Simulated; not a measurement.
Faces of silicon in 1x1 cells, as slabs relaxed from ideal cuts; for each face the lowest of the symmetric, stoichiometric cuts that were computed. The slabs were run without spin polarisation, though dangling bonds, as on (111), can carry moments. Real faces may reconstruct in larger cells. On (110) and (310) symmetry kept the two top atoms level in the relaxation; letting them buckle, which a 1x1 cell allows, would lower γ on (110) and may lower it on (310). No spin-orbit coupling, no Hubbard U.

These are PBE (plane waves to 420 eV, PAW) values and carry that method's errors.

```json
[
 {"face": "(100)", "cell area (Å²)": "14.96", "outermost plane spacing of the ideal cut (Å)": "1.37", "γ unrelaxed (J/m²)": "2.15", "γ relaxed (J/m²)": "2.15", "ionisation potential, top face (eV)": "5.34"},
 {"face": "(110)", "cell area (Å²)": "21.16", "outermost plane spacing of the ideal cut (Å)": "1.93", "γ unrelaxed (J/m²)": "1.83", "γ relaxed (J/m²)": "[?]", "ionisation potential, top face (eV)": "4.99"},
 {"face": "(111)", "cell area (Å²)": "12.96", "outermost plane spacing of the ideal cut (Å)": "0.79", "γ unrelaxed (J/m²)": "1.63", "γ relaxed (J/m²)": "1.57", "ionisation potential, top face (eV)": "4.84"},
 {"face": "(210)", "cell area (Å²)": "33.45", "outermost plane spacing of the ideal cut (Å)": "0.61", "γ unrelaxed (J/m²)": "2.02", "γ relaxed (J/m²)": "1.49", "ionisation potential, top face (eV)": "4.68"},
 {"face": "(211) (like top atoms buckled by 0.7 Å)", "cell area (Å²)": "36.65", "outermost plane spacing of the ideal cut (Å)": "1.12", "γ unrelaxed (J/m²)": "1.93", "γ relaxed (J/m²)": "1.68", "ionisation potential, top face (eV)": "4.84"},
 {"face": "(221)", "cell area (Å²)": "44.88", "outermost plane spacing of the ideal cut (Å)": "0.46", "γ unrelaxed (J/m²)": "1.77", "γ relaxed (J/m²)": "1.54", "ionisation potential, top face (eV)": "4.88"},
 {"face": "(310) (4 Si–Si bonds formed)", "cell area (Å²)": "47.31", "outermost plane spacing of the ideal cut (Å)": "0.86", "γ unrelaxed (J/m²)": "2.06", "γ relaxed (J/m²)": "1.49", "ionisation potential, top face (eV)": "4.45"},
 {"face": "(311) (2 Si–Si bonds formed)", "cell area (Å²)": "24.81", "outermost plane spacing of the ideal cut (Å)": "1.24", "γ unrelaxed (J/m²)": "2.03", "γ relaxed (J/m²)": "1.51", "ionisation potential, top face (eV)": "4.28"},
 {"face": "(320) (2 Si–Si bonds formed)", "cell area (Å²)": "53.94", "outermost plane spacing of the ideal cut (Å)": "0.38", "γ unrelaxed (J/m²)": "1.97", "γ relaxed (J/m²)": "1.45", "ionisation potential, top face (eV)": "4.80"},
 {"face": "(321) (like top atoms buckled by 0.5 Å)", "cell area (Å²)": "55.98", "outermost plane spacing of the ideal cut (Å)": "0.73", "γ unrelaxed (J/m²)": "1.91", "γ relaxed (J/m²)": "1.51", "ionisation potential, top face (eV)": "4.65"},
 {"face": "(322)", "cell area (Å²)": "61.68", "outermost plane spacing of the ideal cut (Å)": "0.33", "γ unrelaxed (J/m²)": "1.82", "γ relaxed (J/m²)": "[?]", "ionisation potential, top face (eV)": "[?]"},
 {"face": "(331)", "cell area (Å²)": "32.61", "outermost plane spacing of the ideal cut (Å)": "0.31", "γ unrelaxed (J/m²)": "1.81", "γ relaxed (J/m²)": "1.56", "ionisation potential, top face (eV)": "4.80"},
 {"face": "(332) (2 Si–Si bonds formed; like top atoms buckled by 0.3 Å)", "cell area (Å²)": "70.17", "outermost plane spacing of the ideal cut (Å)": "0.58", "γ unrelaxed (J/m²)": "1.92", "γ relaxed (J/m²)": "1.53", "ionisation potential, top face (eV)": "4.87"}
]
```

Task: Fill in the missing entries.

Result: 
- (110), γ relaxed (J/m²): 1.75
- (322), γ relaxed (J/m²): 1.59
- (322), ionisation potential, top face (eV): 4.89
